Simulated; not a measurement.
# Ca, response to strain

The reference is Ca in the fcc (Cu type) structure (space group Fm-3m, No. 225; relaxed with 0.1 eV smearing).

```xyz
1
Lattice="0.0000 2.7279 2.7279 2.7279 0.0000 2.7279 2.7279 2.7279 0.0000" Properties=species:S:1:pos:R:3 pbc="T T T"
Ca     0.0000     0.0000     0.0000
```

Cartesian axes are those of the cell as printed.

Strains are applied to the cell and any free atomic positions relax; under biaxial strain the out-of-plane vector relaxes too.

Level of theory: PBEsol, scalar-relativistic without spin-orbit coupling.

| biaxial strain, plane normal [001], relaxed out of plane (%) | out-of-plane strain (%) |
|---|---|
| -3 | 3.66 |
| -2.5 | 3.11 |
| -2 | 2.54 |
| -1.5 | 1.95 |
| -1 | 1.34 |
| -0.5 | ? |
| 0 | 0.00 |

**Question.** Fit ε⊥ = −νε + γε² (strains in %) to the rows shown and predict the withheld row.

**Answer.** Least squares on the printed values gives ν = 1.38 (the biaxial Poisson response) and γ = -0.055 (largest residual 0.01 %); this predicts 0.68 %, and the run gives 0.70 %, 0.02 higher.

Stability against distortions was not tested.
